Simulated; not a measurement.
In a bare Al wire along [110], 9 atoms a period, spin-degenerate bands cross the Fermi level 6 times between Γ and the zone edge.

Calculation: PBE (plane waves to 420 eV, PAW). Mesh 1×1×22. No spin polarisation. Periodic along z alone, with about 11 Å of vacuum beside it. An idealised model, cut from the bulk lattice. It keeps the symmetry and period of its start, so it need not be a minimum against all distortions.

Question: What are the conductance and the two-terminal resistance of a perfect, endless piece?

Answer: Each crossing on the half of the zone with k > 0 has a partner at −k, so it gives one mode in each direction. Counting spin there are 12 modes, each carrying e²/h = 38.74 μS. G = 12 × 38.74 = 464.9 μS and R = 1/G = 2.15 kΩ, whatever the length. Scattering by phonons, roughness and contacts can only raise R.
